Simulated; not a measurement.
Consider CaSnF$_{6}$ (space group R-3, No. 148; a = 6.007 Å, c = 14.775 Å (hexagonal axes); a cell from a computed database, its experimental status unchecked).

(Cell as relaxed with PBE.)

Levels (PAW): PBE (420 eV, scalar-relativistic without spin-orbit coupling); PBEsol (420 eV, spin-orbit coupling left out).

Each level relaxes its own structure.

```csv
quantity,PBE,PBEsol
volume per atom,19.24 Å³,18.14 Å³
lattice parameter a,6.007 Å,5.865 Å
lattice parameter c,14.775 Å,14.612 Å
band gap,5.45 eV,5.66 eV
gap character,direct at Γ,direct at Γ
electron mass,0.78 mₑ,0.76 mₑ
```

PBE's volume per atom lies 1.10 Å³ above PBEsol's (6.1 %); PBE's lattice parameter a lies 0.1426 Å above PBEsol's (2.4 %); PBE's lattice parameter c lies 0.163 Å above PBEsol's (1.1 %); PBE's band gap lies 0.217 eV below PBEsol's; the two agree on the gap character. Neither level is exact; PBEsol is the comparison here, not a measurement.

Masses are band curvatures over ±0.01 Å⁻¹ around the edge. Whether these cells are dynamically stable was not tested.
